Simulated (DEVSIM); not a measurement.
Device: TiN/SiO2/p-Si capacitor, at 400 K.

| layer (left to right) | material | thickness (nm) | Na (cm⁻³) |
|---|---|---|---|
| 1 | SiO2 | 17.0 | - |
| 2 | Si | 1700 | 1.2e17 |

Metal gate on the left, work function 4.7 eV. Fixed charge at the semiconductor interface 2.2e10 cm⁻² (in units of +e); no interface traps.

Constants are typed, rounded textbook-type inputs, not results; the design itself was drawn at random and stands for no fabricated device. Values at 300 K; Nc and Nv go as T^1.5, mobilities as T to minus their exponent, the gap by Varshni's rule with the affinity fixed.

```tsv
parameter	SiO2	Si
gap (eV)	9	1.124
affinity (eV)	0.9	4.05
permittivity	3.9	11.7
Nc (cm⁻³)	-	2.86e19
Nv (cm⁻³)	-	3.1e19
Varshni α (eV/K)	-	0.000473
Varshni β (K)	-	636
```

Model (solved in DEVSIM): 1D Poisson equation in equilibrium, Boltzmann statistics, complete ionisation; no quantum confinement or tunnelling. Metal contacts follow the ideal Schottky-Mott rule: no Fermi-level pinning, no interface dipoles.

The temperature was swept, all else fixed.

```tsv
temperature (K)	minimum of the low-frequency capacitance (μF/cm²)	flat-band voltage (V)
250	0.0742	-0.39
300	0.0757	-0.35
350	0.0812	-0.30
400	0.0834	-0.26
450	0.0893	-0.21
500	0.0946	-0.16
```

From the first row to the last the minimum of the low-frequency capacitance goes from 0.0742 to 0.0946. From the first row to the last the flat-band voltage goes from -0.39 to -0.16.
